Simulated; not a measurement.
Rock-salt LaN

Method: PBEsol (plane waves, PAW).

Run with plane-wave cutoff 500 eV, 14×14×14 k mesh, Fermi–Dirac smearing 0.05 eV, scalar-relativistic PAW data made under PBE.

Cell (relaxed at this level):

```xyz
2
Lattice="0.0000 2.6258 2.6258 2.6258 0.0000 2.6258 2.6258 2.6258 0.0000" Properties=species:S:1:pos:R:3 pbc="T T T"
La     0.0000     0.0000     0.0000
N      2.6258     2.6258     2.6258
```

```json
{
 "band_gap": "zero (no gap)"
}
```

Spin–orbit coupling is not included.

Computed values are for the static lattice.

The result took roughly 30 core-seconds.
